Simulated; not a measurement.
Response to strain in CsSnI3

Start from CsSnI$_{3}$ in the cubic perovskite structure (space group Pm-3m, No. 221; a = 6.2251 Å). Axes: x, y, z lie along the cube axes.

Strains are applied to the cell and any free atomic positions relax.

Levels (PAW, earlier PAW set): r2SCAN (500 eV, without spin-orbit coupling); HSE06 (420 eV, no spin-orbit coupling).

Band gaps by level, all at the geometries relaxed with r2SCAN:

```csv
case,r2SCAN,HSE06
base,0.46 eV,0.69 eV
isotropic strain +5.36 %,1.09 eV,1.36 eV
uniaxial strain ε_yy = +2.47 %,0.47 eV,0.70 eV
```

Single points use the geometry relaxed with r2SCAN. The hybrid gap comes from the SCF mesh plus the semilocal run's edge points and a few special points and is an upper bound. With I present, leaving out spin-orbit coupling can change the band edges. No phonon test of stability was made. Many cubic perovskites are stable only at high temperature; tilts and polar distortions were not tested.
